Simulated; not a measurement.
Consider the energy of one molecular crystal of formula H5C7 over another. The molecules are isomers, C14H10: anthracene in A, phenanthrene in B, so these aren't polymorphs of one compound. The value is E(A) − E(B), in meV per atom.

A: H5C7 (P2₁/c), 48 atoms in the cell, k-point mesh 5×6×4 on the run's own vectors.
```yaml
crystal:
  lattice:
    - [8.39771, 0.00000, -0.06130]
    - [0.00000, 5.94223, 0.00000]
    - [-6.31049, 0.00000, 9.11385]
  atoms:
    - { symbol: C, position: [0.08825, 0.02988, 0.36973] }
    - { symbol: C, position: [0.99675, 0.81589, 0.31977] }
    - { symbol: C, position: [0.93977, 0.73575, 0.18426] }
    - { symbol: C, position: [0.96909, 0.86511, 0.09036] }
    - { symbol: C, position: [0.91197, 0.78669, 0.95159] }
    - { symbol: C, position: [0.94027, 0.91610, 0.85977] }
    - { symbol: C, position: [0.88103, 0.84015, 0.71754] }
    - { symbol: C, position: [0.91175, 0.97012, 0.63027] }
    - { symbol: C, position: [0.00325, 0.18411, 0.68023] }
    - { symbol: C, position: [0.06023, 0.26425, 0.81574] }
    - { symbol: C, position: [0.03091, 0.13489, 0.90964] }
    - { symbol: C, position: [0.08803, 0.21331, 0.04841] }
    - { symbol: C, position: [0.05973, 0.08390, 0.14023] }
    - { symbol: C, position: [0.11897, 0.15985, 0.28246] }
    - { symbol: H, position: [0.13487, 0.09116, 0.47810] }
    - { symbol: H, position: [0.97220, 0.71424, 0.38953] }
    - { symbol: H, position: [0.87053, 0.57158, 0.14618] }
    - { symbol: H, position: [0.84268, 0.62205, 0.91384] }
    - { symbol: H, position: [0.81156, 0.67578, 0.68001] }
    - { symbol: H, position: [0.86513, 0.90884, 0.52190] }
    - { symbol: H, position: [0.02780, 0.28576, 0.61047] }
    - { symbol: H, position: [0.12947, 0.42842, 0.85382] }
    - { symbol: H, position: [0.15732, 0.37795, 0.08616] }
    - { symbol: H, position: [0.18844, 0.32422, 0.31999] }
    - { symbol: C, position: [0.41175, 0.52988, 0.63027] }
    - { symbol: C, position: [0.50325, 0.31589, 0.68023] }
    - { symbol: C, position: [0.56023, 0.23575, 0.81574] }
    - { symbol: C, position: [0.53091, 0.36511, 0.90964] }
    - { symbol: C, position: [0.58803, 0.28669, 0.04841] }
    - { symbol: C, position: [0.55973, 0.41610, 0.14023] }
    - { symbol: C, position: [0.61897, 0.34015, 0.28246] }
    - { symbol: C, position: [0.58825, 0.47012, 0.36973] }
    - { symbol: C, position: [0.49675, 0.68411, 0.31977] }
    - { symbol: C, position: [0.43977, 0.76425, 0.18426] }
    - { symbol: C, position: [0.46909, 0.63489, 0.09036] }
    - { symbol: C, position: [0.41197, 0.71331, 0.95159] }
    - { symbol: C, position: [0.44027, 0.58390, 0.85977] }
    - { symbol: C, position: [0.38103, 0.65985, 0.71754] }
    - { symbol: H, position: [0.36513, 0.59116, 0.52190] }
    - { symbol: H, position: [0.52780, 0.21424, 0.61047] }
    - { symbol: H, position: [0.62947, 0.07158, 0.85382] }
    - { symbol: H, position: [0.65732, 0.12205, 0.08616] }
    - { symbol: H, position: [0.68844, 0.17578, 0.31999] }
    - { symbol: H, position: [0.63487, 0.40884, 0.47810] }
    - { symbol: H, position: [0.47220, 0.78576, 0.38953] }
    - { symbol: H, position: [0.37053, 0.92842, 0.14618] }
    - { symbol: H, position: [0.34268, 0.87795, 0.91384] }
    - { symbol: H, position: [0.31156, 0.82422, 0.68001] }
```

B: H5C7 (P2₁), 48 atoms in the cell; its cell changed shape markedly from the start as it relaxed, so the packing may not be that of measured phenanthrene, k-point mesh 4×6×4 on the run's own vectors.
```xyz
48
Lattice="9.1966 0.0000 1.1828 0.0000 5.8578 0.0000 -0.1142 0.0000 8.5732" Properties=species:S:1:pos:R:3 pbc="T T T"
C      5.8137     4.5427     4.4349
C      6.6939     3.5440     4.8866
C      8.0368     3.5891     4.5517
C      8.5630     4.6373     3.7659
C      7.6694     5.6660     3.3335
C      6.2994     5.5875     3.6714
C      8.1676     0.9091     2.5698
C      0.2923     1.0037     1.0689
C      1.2208     5.8501     1.4680
C      2.5840     5.9515     1.1111
C      3.4869     4.9662     1.4618
C      3.0449     3.8440     2.1875
C      1.7154     3.7274     2.5596
C      0.7691     4.7189     2.2137
H      4.7552     4.4929     4.6874
H      6.3281     2.7286     5.5091
H      8.6914     2.7992     4.9110
H      5.6322     0.5166     3.3166
H      7.4657     1.6767     2.2471
H      0.6634     1.8532     0.4970
H      2.9021     0.9675     0.5413
H      4.5362     5.0640     1.1862
H      3.7524     3.0661     2.4747
H      1.4083     2.8512     3.1278
C      3.2687     1.6137     5.3211
C      2.3885     0.6151     4.8694
C      1.0456     0.6602     5.2044
C      0.5194     1.7084     5.9902
C      1.4130     2.7371     6.4225
C      2.7830     2.6586     6.0846
C      0.9148     3.8381     7.1862
C      8.7900     3.9326     8.6871
C      7.8616     2.9212     8.2880
C      6.4984     3.0226     8.6450
C      5.5955     2.0373     8.2943
C      6.0375     0.9150     7.5685
C      7.3669     0.7985     7.1965
C      8.3133     1.7900     7.5424
H      4.3272     1.5639     5.0686
H      2.7543     5.6575     4.2469
H      0.3910     5.7281     4.8451
H      3.4502     3.4455     6.4394
H      1.6167     4.6056     7.5090
H      8.4190     4.7821     9.2591
H      6.1803     3.8964     9.2147
H      4.5462     2.1351     8.5699
H      5.3300     0.1372     7.2813
H      7.6741     5.7801     6.6283
```

Computed with an electronic-structure code (plane waves, PAW), the program's default PAW set, cutoff 420 eV, 500 eV for r2SCAN. The structures are at rest with PBE+D3(BJ); other levels are single points on them. HSE06 runs on coarser k-point meshes, mended by the PBE difference between the two meshes. Neutral cells; Fermi-Dirac smearing of at most 0.05 eV in the solids, energies taken to zero width. The lattices are those relaxed with PBE+D3(BJ), so at other levels the solids can be strained, which adds to the spread. Larger cells are relaxed from a start prepared with the learned potential CHGNet, on a coarser mesh till forces fall under 0.03 eV/Å, which some starts already meet. A dispersion term (D3(BJ), or D4 for r2SCAN) was computed beside these levels and is taken off wherever the name lacks it. No zero-point or thermal terms. No structure search was made; lower ones may exist.

Q: Predict the value from r2SCAN+D4.

A: 6 meV/atom for A less B, so H5C7 (P2₁) (B) lies lower.

Q: List the value at the remaining levels and say how far they part.

A: 
```csv
Level,value (meV/atom),less r2SCAN+D4
PBE,8,2
PBE+D3(BJ),6,0
HSE06,9,3
```

The levels shown span 3 meV/atom, and all of them put B lower.

The program is an electronic-structure code.
